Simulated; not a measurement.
Starting structure for the (11-20) surface of bulk hexagonal BN (AA') in its 1x1 cell (cut with top plane 2 B + 2 N, bottom plane 2 B + 2 N), outermost plane spacing 1.25 Å in the ideal cut.

```
CELL_PARAMETERS angstrom
      4.34130     0.00000     0.00000
      0.00000     6.62101     0.00000
      0.00000     0.00000    27.50000
ATOMIC_POSITIONS crystal
  B  0.83333 0.75000 0.29493
  B  0.16667 0.25000 0.29493
  N  0.83333 0.25000 0.29493
  N  0.16667 0.75000 0.29493
  B  0.33333 0.75000 0.34050
  B  0.66667 0.25000 0.34050
  N  0.33333 0.25000 0.34050
  N  0.66667 0.75000 0.34050
  B  0.83333 0.75000 0.38607
  B  0.16667 0.25000 0.38607
  N  0.83333 0.25000 0.38607
  N  0.16667 0.75000 0.38607
  B  0.33333 0.75000 0.43164
  B  0.66667 0.25000 0.43164
  N  0.33333 0.25000 0.43164
  N  0.66667 0.75000 0.43164
  B  0.83333 0.75000 0.47721
  B  0.16667 0.25000 0.47721
  N  0.83333 0.25000 0.47721
  N  0.16667 0.75000 0.47721
  B  0.33333 0.75000 0.52279
  B  0.66667 0.25000 0.52279
  N  0.33333 0.25000 0.52279
  N  0.66667 0.75000 0.52279
  B  0.83333 0.75000 0.56836
  B  0.16667 0.25000 0.56836
  N  0.83333 0.25000 0.56836
  N  0.16667 0.75000 0.56836
  B  0.33333 0.75000 0.61393
  B  0.66667 0.25000 0.61393
  N  0.33333 0.25000 0.61393
  N  0.66667 0.75000 0.61393
  B  0.83333 0.75000 0.65950
  B  0.16667 0.25000 0.65950
  N  0.83333 0.25000 0.65950
  N  0.16667 0.75000 0.65950
  B  0.33333 0.75000 0.70507
  B  0.66667 0.25000 0.70507
  N  0.33333 0.25000 0.70507
  N  0.66667 0.75000 0.70507
```

All values below come from PBE with D3(BJ) dispersion (plane waves to 420 eV, PAW).

Set-up: 40 atoms, B20N20, 11.3 Å thick at the start; mesh 6x4x1; 0.025 eV smearing; dipole correction on; all atoms relaxed; held to the start's symmetry, so lower structures may exist; no spin, no spin-orbit, no U.

**Question.** Which atoms move most when this structure relaxes, how far, and what energy is gained?

**Answer.** the energy falls by 5.04 eV. Moves over a fifth of the largest (Å, atoms counted from 1):

| atom | Δx | Δy | Δz |
|---|---|---|---|
| B1 | 0.26 | 0.00 | 0.27 |
| B2 | -0.26 | 0.00 | 0.27 |
| B37 | 0.26 | 0.00 | -0.27 |
| B38 | -0.26 | 0.00 | -0.27 |
| N3 | -0.07 | 0.00 | -0.08 |
| N4 | 0.07 | 0.00 | -0.08 |
| N39 | -0.07 | 0.00 | 0.08 |
| N40 | 0.07 | 0.00 | 0.08 |

Path of the relaxation:

| step | E − E_final (eV) | largest force component (eV/Å) |
|---|---|---|
| 1 | 5.039 | 6.330 |
| 2 | 1.484 | 3.332 |
| 3 | 0.279 | 2.441 |
| 4 | 0.031 | 0.415 |
| 5 | 0.004 | 0.147 |
| 6 | 0.001 | 0.087 |
| 7 | 0.000 | 0.012 |
| 8 | 0.000 | 0.012 |
